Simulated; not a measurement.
LiNbO₃ under load (space group R3c), PBEsol, rigid bands. Condition of this run: hydrostatic pressure 5 GPa (the target of the relaxation). Band gap 3.55 eV, N_c = 4.39e20 cm⁻³ and N_v = 7.03e20 cm⁻³ at 300 K, conductivity masses along y (a = (2.53, 1.46, 4.56) Å; b = (-2.53, 1.46, 4.56) Å; c = (0.00, -2.92, 4.56) Å) of 1.66 mₑ (electrons) and 3.24 mₑ (holes). Take k_BT = 0.02585 eV.

Q: A film of it is 3 nm thick, with its normal along the direction named. Estimate the confinement energies in an infinite well.

A: ħ²π²/(2m t²) = 0.376 eV·nm²/(m/mₑ × t²) gives 25.2 meV for electrons and 12.9 meV for holes, so the gap would widen to about 3.59 eV. Finite barriers and nonparabolic bands lower this, and with several valleys or bands the heaviest mass along the normal sets the lowest level, not this average.

Q: Find the intrinsic carrier density and the intrinsic Fermi level.

A: n_i = √(N_c N_v) exp(−E_g/2k_BT) = 5.56e20 × exp(−68.66) = 8.4e-10 cm⁻³. The level lies (k_BT/2) ln(N_v/N_c) = 6 meV from mid-gap (positive towards the conduction band). Each 0.1 eV added to the gap lowers n_i by a factor of 6.9.

Q: What thermal injection velocity √(2k_BT/πm) limits a ballistic channel along the direction named?

A: 4.18e6 cm/s for electrons and 2.99e6 cm/s for holes, a ratio of √(m_h/m_e) = 1.40, for dilute carriers.

Rigid bands with the computed gap; masses take one relaxation time for all states. Spin-orbit coupling is left out; where it splits the top of the valence band, N_v and the p-type Seebeck coefficient come out somewhat high without it.
